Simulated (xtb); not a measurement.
xtb 6.7.1, GFN1-xTB: Fe(Cp)2 anion ([Fe+2].c1cc[cH-]c1.c1cc[cH-]c1), charge -1, multiplicity 2, 21 atoms. The geometry is a generated start, not checked to be a minimum at this level.

```json
{
 "method": "GFN1-xTB",
 "--acc": "1 (default)",
 "--etemp (K)": "300 (default)",
 "detailed input (--input)": "none: ANC optimiser, Lindh (1995) Hessian, microcycle=20, maxdispl=1.0, hlow=0.01 (default)",
 "basis_functions": "70",
 "valence_electrons": "59"
}
```

```xyz
21

Fe    -0.0018    -0.0012    -0.0017
C     -0.4576    -2.0800     0.2926
C      0.7708    -1.7756     0.9229
C      1.6754    -1.3366    -0.0708
C      1.0051    -1.3689    -1.3157
C     -0.3134    -1.8276    -1.0907
H     -1.3285    -2.4928     0.7713
H      0.9947    -1.9202     1.9658
H      2.7104    -1.0860     0.0823
H      1.4392    -1.1492    -2.2749
H     -1.0517    -2.0173    -1.8503
C     -1.6581     1.3712    -0.0522
C     -0.6515     1.8228    -0.9356
C      0.5142     2.0762    -0.1763
C      0.2282     1.7802     1.1754
C     -1.1139     1.3425     1.2518
H     -2.6776     1.1468    -0.3158
H     -0.7708     2.0072    -1.9889
H      1.4349     2.4863    -0.5547
H      0.8949     1.9212     2.0087
H     -1.6430     1.1009     2.1571
```

Charge -1 and multiplicity 2 are set for this test and not shown to be the ground state. GFN-xTB has no spin term: --uhf 1 sets the occupations alone.

The structure is relaxed from this start with --opt LEVEL for the levels crude, sloppy, loose, lax, normal, tight, vtight, extreme, once each. Up to the end of the extreme run atoms move by at most 0.14 Å along an axis.

Question: Choose the cheapest level whose final energy lies within 1 meV of that of extreme.

Answer: lax: 10 cycles against 22, ending 0.092 meV above.

```
level    cycles  energy above the extreme run (meV)  gradient norm (eV/Å)
-------  ------  ----------------------------------  --------------------
crude         4                                  13                  0.37
sloppy        6                                 5.1                  0.24
loose         8                                 2.1                  0.14
lax          10                               0.092                 0.058
normal       15                               0.028                 0.017
tight        16                               0.012                0.0050
vtight       22                          under 0.01                0.0025
extreme      22                                   —                0.0025
```
